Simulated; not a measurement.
A periodic model of amorphous In24O34:

```yaml
crystal:
  lattice:
    - [9.66645, 0.05235, 0.89928]
    - [0.05235, 9.58323, 0.18521]
    - [0.89928, 0.18521, 9.21947]
  atoms:
    - { symbol: In, position: [0.28599, 0.35460, 0.43628] }
    - { symbol: In, position: [0.59198, 0.59128, 0.20047] }
    - { symbol: In, position: [0.52658, 0.70652, 0.86750] }
    - { symbol: In, position: [0.80614, 0.33713, 0.04372] }
    - { symbol: In, position: [0.71690, 0.14736, 0.73700] }
    - { symbol: In, position: [0.27236, 0.63429, 0.15994] }
    - { symbol: In, position: [0.77103, 0.49035, 0.69624] }
    - { symbol: In, position: [0.39132, 0.01663, 0.64809] }
    - { symbol: In, position: [0.41167, 0.93464, 0.33583] }
    - { symbol: In, position: [0.89426, 0.04395, 0.19842] }
    - { symbol: In, position: [0.17511, 0.84015, 0.89282] }
    - { symbol: In, position: [0.47455, 0.00737, 0.05444] }
    - { symbol: In, position: [0.95841, 0.37661, 0.38875] }
    - { symbol: In, position: [0.60106, 0.23450, 0.43191] }
    - { symbol: In, position: [0.45167, 0.35200, 0.86988] }
    - { symbol: In, position: [0.43610, 0.61951, 0.54887] }
    - { symbol: In, position: [0.83380, 0.84125, 0.86112] }
    - { symbol: In, position: [0.04851, 0.05328, 0.49467] }
    - { symbol: In, position: [0.93382, 0.67976, 0.17589] }
    - { symbol: In, position: [0.17002, 0.27003, 0.09742] }
    - { symbol: In, position: [0.10955, 0.53542, 0.80727] }
    - { symbol: In, position: [0.06491, 0.20627, 0.78813] }
    - { symbol: In, position: [0.09307, 0.71177, 0.51019] }
    - { symbol: In, position: [0.72624, 0.81466, 0.49356] }
    - { symbol: O, position: [0.18512, 0.42524, 0.26072] }
    - { symbol: O, position: [0.77349, 0.29550, 0.54036] }
    - { symbol: O, position: [0.53857, 0.52081, 0.71621] }
    - { symbol: O, position: [0.22824, 0.54026, 0.57904] }
    - { symbol: O, position: [0.71835, 0.18276, 0.21936] }
    - { symbol: O, position: [0.22216, 0.35691, 0.86760] }
    - { symbol: O, position: [0.09932, 0.73203, 0.28449] }
    - { symbol: O, position: [0.21598, 0.91089, 0.49524] }
    - { symbol: O, position: [0.64109, 0.97091, 0.88020] }
    - { symbol: O, position: [0.50562, 0.43977, 0.39065] }
    - { symbol: O, position: [0.94819, 0.87827, 0.04265] }
    - { symbol: O, position: [0.37667, 0.20102, 0.03865] }
    - { symbol: O, position: [0.73088, 0.73061, 0.70344] }
    - { symbol: O, position: [0.44945, 0.53255, 0.03804] }
    - { symbol: O, position: [0.03799, 0.74620, 0.74784] }
    - { symbol: O, position: [0.38927, 0.78356, 0.71078] }
    - { symbol: O, position: [0.09480, 0.26040, 0.55737] }
    - { symbol: O, position: [0.92594, 0.56000, 0.51374] }
    - { symbol: O, position: [0.72953, 0.70968, 0.30262] }
    - { symbol: O, position: [0.91640, 0.04700, 0.72219] }
    - { symbol: O, position: [0.98401, 0.19279, 0.01745] }
    - { symbol: O, position: [0.35375, 0.82340, 0.00909] }
    - { symbol: O, position: [0.21217, 0.04269, 0.80682] }
    - { symbol: O, position: [0.41199, 0.70139, 0.32859] }
    - { symbol: O, position: [0.67476, 0.31963, 0.88188] }
    - { symbol: O, position: [0.88072, 0.46162, 0.19509] }
    - { symbol: O, position: [0.04154, 0.17158, 0.29018] }
    - { symbol: O, position: [0.38744, 0.16062, 0.44470] }
    - { symbol: O, position: [0.51380, 0.19143, 0.69019] }
    - { symbol: O, position: [0.93052, 0.41376, 0.82301] }
    - { symbol: O, position: [0.12545, 0.63663, 0.00236] }
    - { symbol: O, position: [0.89533, 0.94158, 0.41018] }
    - { symbol: O, position: [0.70207, 0.67581, 0.99199] }
    - { symbol: O, position: [0.56583, 0.96115, 0.47944] }
```

All values below come from PBE, scalar-relativistic without spin-orbit coupling (plane waves to 420 eV, PAW). Neutral PBE cell, which sets geometry, pressure and energy: sampling: a 2×2×2 Γ-centred mesh; Fermi-Dirac width 0.1 eV; no spin polarisation. The usual formal charges leave 4 electrons over, so the level spacing at the Fermi energy parts defect or band states and needn't be the band gap.

The cell was made by melting and quenching with the CHGNet potential and then relaxed with DFT. O atoms were pushed apart under 1.9 Å during the dynamics, to hinder bonds among them. The hot cell started wider than the set density and was brought back towards it in steps. It is the lowest in DFT energy of 3 quenches. It is a model cell: composition and starting density were chosen by hand, and all elements were melted together. No dispersion term was used. Its density started from a set value of 6.88 and ended at 6.48 g/cm³. The simulated quench (nominally 340 K/ps over its main leg) is rapid and tends to freeze in more defects than a deposited or slowly cooled glass has. A cell of this size samples the disorder only roughly. Volume and shape were free in the relaxation.

Question: Give the pressure, the energy against reference phases and the spacing of the highest filled and lowest empty levels.

Answer: 
```json
{
 "Pressure on a 2×2×2 Γ-centred mesh": "0.08 GPa",
 "Largest force and stress component on that mesh (the relaxation ran on one k-point at (1/4, 1/4, 1/4))": "0.11 eV/Å and 0.1 GPa",
 "Energy relative to bixbyite In2O3 + tetragonal indium (lowest mix at this level among the phases computed, not always the ambient ones)": "0.143 eV/atom",
 "Level spacing at the Fermi energy on a 2×2×2 Γ-centred mesh (PBE)": "within the smearing (under twice its width)"
}
```

Question: At PBE and the zone centre, how localised are the states just below and above the Fermi level (participation number: the atoms over which a state spreads)?

Answer: The highest filled state is spread over 17.3 atoms' worth, largest on In9, with weights by element (charge in smoothed Voronoi cells) O 0.53, In 0.47. The lowest empty state is spread over 18.3 atoms' worth, largest on In16, with weights by element (charge in smoothed Voronoi cells) O 0.58, In 0.42.

The spare electrons fill defect levels or the bottom of the conduction band, and on the 2×2×2 mesh the levels at the Fermi energy are partly filled. In the run at the zone centre alone, the highest filled and lowest empty states lie 1.7 eV apart, so that spacing is no band gap.

Cut-offs for bonds: In-In 3.12 Å, In-O 2.84 Å, O-O 1.58 Å. Two cations that share two anions don't count as bonded, nor two that share one unless they lie closer than In-In 3.04 Å.
